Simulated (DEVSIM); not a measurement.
# Schottky contact on n-type GaP

System: Schottky contact on n-type GaP, at 350 K.

```csv
layer (left to right),material,thickness (μm),Nd (cm⁻³),τn (s),τp (s)
1,GaP,0.680,4.1e16,1.5e-7,1.5e-7
```

Left contact: Schottky, work function 5.55 eV, emission velocity 9e6 cm/s. Right contact: ohmic. Voltage is applied to the left contact. Recombination: SRH at mid-gap, Auger. Mobility is μmin + (μ − μmin)/(1 + (N/Nref)^α).

This is a model device: material constants are rounded textbook-type values typed into the input, and sizes, dopings and lifetimes were drawn at random. Values at 300 K; Nc and Nv go as T^1.5, mobilities as T to minus their exponent, the gap by Varshni's rule with the affinity fixed.

| parameter | GaP |
|---|---|
| gap (eV) | 2.26 |
| affinity (eV) | 3.8 |
| permittivity | 11.1 |
| Nc (cm⁻³) | 1.8e19 |
| Nv (cm⁻³) | 1.9e19 |
| μn (cm²/Vs) | 250 |
| μp (cm²/Vs) | 150 |
| μn,min | 10 |
| μp,min | 10 |
| Nref,n | 4.4e18 |
| Nref,p | 1e18 |
| αn | 0.8 |
| αp | 0.85 |
| T exponent of μn | 1.6 |
| T exponent of μp | 1.98 |
| Cn (cm⁶/s) | 1e-30 |
| Cp (cm⁶/s) | 1e-30 |
| Varshni α (eV/K) | 0.00058 |
| Varshni β (K) | 372 |

Model (solved in DEVSIM): 1D drift-diffusion, Boltzmann statistics, complete ionisation; no tunnelling, impact ionisation, image-force lowering or self-heating. Metal contacts follow the ideal Schottky-Mott rule: no Fermi-level pinning, no interface dipoles.

The potential step across the device at zero bias is 1.560 V and the largest field in the device at zero bias is 140000 V/cm. The dark forward voltage at 1 A/cm² is 1.246 V. The dark forward voltage at 100 A/cm² is 1.397 V.

Dark reverse current:

| V (V) | J (A/cm²) |
|---|---|
| -1.50 | -1.0e-14 |
| -2.00 | -1.3e-14 |
| -3.00 | -1.7e-14 |
| -4.00 | -2.1e-14 |
| -5.00 | -2.4e-14 |
| -6.50 | -2.9e-14 |
| -8.00 | -3.3e-14 |
| -10.00 | -3.8e-14 |

Dark forward current:

```json
[
 {"V (V)": "0.20", "J (A/cm²)": "2.4e-14"},
 {"V (V)": "0.30", "J (A/cm²)": "1.6e-13"},
 {"V (V)": "0.40", "J (A/cm²)": "1.6e-12"},
 {"V (V)": "0.50", "J (A/cm²)": "2.7e-11"},
 {"V (V)": "0.65", "J (A/cm²)": "3.3e-9"},
 {"V (V)": "0.75", "J (A/cm²)": "8.9e-8"},
 {"V (V)": "0.85", "J (A/cm²)": "2.4e-6"},
 {"V (V)": "0.95", "J (A/cm²)": "6.4e-5"},
 {"V (V)": "1.05", "J (A/cm²)": "0.0017"},
 {"V (V)": "1.15", "J (A/cm²)": "0.044"},
 {"V (V)": "1.30", "J (A/cm²)": "5.6"},
 {"V (V)": "1.40", "J (A/cm²)": "110"},
 {"V (V)": "1.50", "J (A/cm²)": "760"},
 {"V (V)": "1.60", "J (A/cm²)": "2000"}
]
```
